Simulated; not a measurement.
DFT, PBE, plane waves, the program's default PAW files: Pb2O, supercell, atoms displaced (from the phase in space group 224, mp-551685) (O8Pb16), 24 atoms. Basis and mesh were picked for this test and aren't claimed converged.

- cell: 10.94, 10.94, 5.47 Å; 90, 90, 90°
- distance to the nearest atom: 2.30 to 2.38 Å
- task: single point
- k mesh: 2×2×4
- hamiltonian.xc: pbe
- kind of files: paw
- scf.occupations.method: fermi_dirac
- scf.occupations.width: 0.05 eV
- scf.initial_density.chi_scale: 0.1
- output.forces: true
- binding of workers (--pin): off
- k-point pools (--kpoint-pools): 1
- memory maximum (--max-ram): 8GiB
- accuracy: medium (default)
- basis.precision: auto (default)
- basis.xc_grid: 2 (default)
- scf.eigensolver.kind: auto (default)
- scf.convergence.dr2_threshold: 6.55513e-07 (default)
- scf.lower_state_search: light (default)
- k-points after symmetry: 12
- bands at the start: 160
- electrons: 272
- plane waves at Γ: 12843
- cutoff (eV): 420
- FFT grid: 75×75×40
- symmetry operations: 1

Settings of this run: scf.mixing.algorithm = anderson, scf.mixing.preconditioner = auto, scf.mixing.ndim = 1, scf.algorithm = auto; 4 threads.

```tsv
iteration	dr2 (eV)	Hψ
1	4.30e0	6873
2	8.03e-1	2586
3	4.40e-1	2278
4	1.48e-1	1936
5	7.92e-2	1763
6	3.53e-2	1763
7	1.86e-2	1763
8	9.48e-3	1763
9	5.18e-3	1763
10	2.85e-3	1763
11	1.62e-3	1795
12	9.35e-4	1758
13	5.51e-4	1796
14	3.28e-4	1893
15	1.98e-4	1758
16	1.21e-4	1758
17	7.42e-5	1758
18	4.59e-5	1758
19	2.86e-5	1758
20	1.79e-5	1758
21	1.12e-5	1758
22	7.07e-6	1758
23	4.48e-6	1758
24	2.84e-6	1758
25	1.81e-6	1758
26	1.15e-6	1758
27	7.38e-7	1758
28	4.70e-7	4181
```

It converged after 28 SCF iterations.

Task: The cycle is slow. Which setting should be changed?

Result: Several could match; the one computed here: scf.mixing.ndim = not set (12 SCF iterations) or scf.mixing.ndim = 16 (12 SCF iterations) or scf.mixing.ndim = 4 (14 SCF iterations), all else kept. With more settings changed, the fewest of all runs of this system: scf.mixing.algorithm = auto (default), scf.mixing.preconditioner = ldos, scf.mixing.ndim = not set (8). In that run the program took: scf.eigensolver.kind band_cg, --slots 4. The first change moves the result by: energy under 0.001 meV/atom, forces (largest component) 0.055 meV/Å. Counts are of single runs.

Keys are those of the program.
